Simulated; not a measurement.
Tunnelling through a barrier is set by its complex band structure: the current falls as exp(−2κd) with the smallest κ.

Input:

```yaml
crystal:
  lattice:
    - [3.87601, 0.00000, 0.00000]
    - [0.00000, 4.43136, 0.00000]
    - [0.00000, 0.00000, 10.95745]
  atoms:
    - { symbol: Ge, position: [0.75000, 0.88586, 0.12315] }
    - { symbol: Ge, position: [0.25000, 0.11414, 0.87685] }
    - { symbol: Ge, position: [0.25000, 0.38586, 0.37685] }
    - { symbol: Ge, position: [0.75000, 0.61414, 0.62315] }
    - { symbol: Se, position: [0.75000, 0.50186, 0.85459] }
    - { symbol: Se, position: [0.25000, 0.49814, 0.14541] }
    - { symbol: Se, position: [0.25000, 0.00186, 0.64541] }
    - { symbol: Se, position: [0.75000, 0.99814, 0.35459] }
```

The cell was relaxed by PBE-D3(BJ).

Transport runs along the normal of the first two printed cell vectors.

The gap is the functional's own, uncorrected, and κ follows it; spin-orbit coupling is left out. Mid-gap means the computed energy nearest the middle.

Task: Give the band gap and the smallest decay constant κ at mid-gap that r2SCAN yields.

Result: Gap 0.98 eV on a 8×8×4 mesh; κ = 0.089 1/Å, at the zone centre.
